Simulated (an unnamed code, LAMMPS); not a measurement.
Crystalline C, 1000 atoms, one frame of classical dynamics at 900 K, cell scaled from the potential's lattice parameter to the PBE one and held. Cell 17.86 × 17.86 × 17.86 Å, C1000, 1000 atoms. Prepared with Erhart-Albe potential (SiC_Erhart-Albe.tersoff) (LAMMPS): 30 ps at 900 K at fixed volume, last frame. 

Basis: localised support functions (accuracy medium) on a full density matrix. k-points: zone centre alone; occupations: Fermi-Dirac, 0.078 eV; spin polarisation not allowed. Scalar-relativistic, no spin-orbit coupling.

What bonding does PBE, support functions at accuracy medium on the grid of 420 eV run with the unnamed code give?


- coordination (neighbours within 1.802 Å) = 100.0 % 4-fold
- C-C bonds, mean ± spread = 1.548 ± 0.045 Å
- bond angles, mean ± spread = 109.4° ± 2.8°
- pressure (static part) = 2.64 GPa
